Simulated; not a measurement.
## One base run on MgGeN2 (Pna2_1, 16 atoms in the cell) and variants with one or two settings moved

```xyz
16
Lattice="5.4504 0.0000 0.0000 0.0000 6.5481 0.0000 0.0000 0.0000 5.1268" Properties=species:S:1:pos:R:3 pbc="T T T"
Mg     3.1901     5.7430     5.1252
Mg     2.2603     0.8052     2.5618
Mg     4.9855     2.4689     2.5618
Mg     0.4649     4.0792     5.1252
Ge     0.4005     0.8239     0.0389
Ge     5.0499     5.7242     2.6023
Ge     2.3247     4.0979     2.6023
Ge     3.1257     2.4502     0.0389
N      3.2740     5.6061     2.0796
N      2.1764     0.9420     4.6431
N      4.9016     2.3321     4.6431
N      0.5488     4.2161     2.0796
N      3.0507     2.5751     1.8821
N      2.3997     3.9730     4.4455
N      5.1249     5.8492     4.4455
N      0.3255     0.6989     1.8821
```

Base run A: PBE0, PAW files made with PBE run with an electronic-structure code, self-consistent single point.

Its settings: basis.ecutwfc = 30.9 Ry; kpoints.mp_grid.grid = 2 2 2; hamiltonian.xc = pbe0; hamiltonian.pseudopotentials = {kind: paw} (the program's default PAW files); scf.occupations.method = gaussian; scf.occupations.width = 0.0007 Ry.

The starting cell comes from a database of computed structures (which also holds hypothetical and non-ambient phases and stackings), without a prior relaxation at this level. Its lattice was rescaled by a random factor within 2.5 % of one. In the base run, with a pressure of about 4 GPa the cell is away from its equilibrium volume at this level. The program's pressure includes its estimate of the finite-basis (Pulay) stress.

ΔF is the free energy per atom less that of run A. A dash stands where there is no value to compare (another energy zero or no entropy term, no result, no spin, no clean gap, or a mesh too coarse for one). Total energies depend on the potentials, the functional and any Hubbard or dispersion term, so they are compared only between runs that share all of them.

Run A gave: pressure (GPa) 3.93; largest force (eV/Å) 0.061; gap on the mesh (eV) 5.112; irreducible k-points 8.

Runs:
- B: hamiltonian.xc: pbe0 → pbe [PBE]
- C: hamiltonian.xc: pbe0 → hse06 [HSE06]
- D: kpoints.mp_grid.grid: 2 2 2 → 1 1 1
- E: kpoints.mp_grid.grid: 2 2 2 → 3 3 3
- F: scf.convergence.dr2_threshold: default (1e-07 eV) → 1e-06 eV
- G: scf.exx.singularity: default → wigner_seitz (the same treatment as the default here, so this run repeats A and doesn't test other treatments)
- H: scf.mixing.algorithm: default (the program chose MSR1) → broyden; scf.mixing.beta: default → 0.1

### Question
What does run E change against A?

### Answer
The free energy falls by 1.7 meV/atom, the pressure moves little (3.93 to 4.00 GPa), the largest force hardly changes (0.061 to 0.060 eV/Å) and the gap on the mesh goes from 5.112 to 5.077 eV.

### Question
What does run B change against A?

### Answer
The pressure goes from 3.93 to 9.93 GPa, the largest force goes from 0.061 to 0.381 eV/Å and the gap on the mesh goes from 5.112 to 3.047 eV.

| run | ΔF (meV/atom) | pressure (GPa) | largest force (eV/Å) | gap on the mesh (eV) | irreducible k-points |
|---|---|---|---|---|---|
| A | 0.00 | 3.93 | 0.061 | 5.112 | 8 |
| B | – | 9.93 | 0.381 | 3.047 | 8 |
| C | – | 3.98 | 0.062 | 4.380 | 8 |
| D | 13.8 | 2.76 | 0.893 | 5.270 | 1 |
| E | -1.70 | 4.00 | 0.060 | 5.077 | 8 |
| F | 0.00 | 3.93 | 0.061 | 5.112 | 8 |
| G | 0.00 | 3.93 | 0.061 | 5.112 | 8 |
| H | 0.00 | 3.93 | 0.061 | 5.112 | 8 |

Keys are those of the program.
